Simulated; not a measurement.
**A computed series for CaSi2: element substitutions**

The parent structure is CaSi2 (space group R-3m, No. 166; a = 3.8512 Å, c = 29.8092 Å (hexagonal axes); a cell from a computed database, its experimental status unchecked).

Each row replaces one element on all its sites; cell and atoms are relaxed.

All numbers come from PBEsol, PAW, 420 eV (no spin-orbit coupling).

```json
[
 {"variant": "base", "volume per atom": "21.27 Å³", "c/a ratio": "7.740"},
 {"variant": "Ca → Mg", "volume per atom": "18.91 Å³", "c/a ratio": "7.699"},
 {"variant": "Ca → Ti", "volume per atom": "15.39 Å³", "c/a ratio": "5.914"},
 {"variant": "Ca → Be", "volume per atom": "(withheld)", "c/a ratio": "(withheld)"}
]
```

Task: Complete the table.

Result: 
- Ca → Be, volume per atom: 13.29 Å³
- Ca → Be, c/a ratio: 6.012

Whether these cells are dynamically stable was not tested. As relaxed here, TiSi2 and BeSi2 are hypothetical phases, not in the database extracts checked. For MgSi2 in this form, whether it has been made was not checked. The final runs are not spin-polarised. TiSi2 and BeSi2 changed shape or symmetry markedly on relaxing and may have left the parent's structure type. TiSi2 has a high density of states at the Fermi level and may be magnetic at this level.
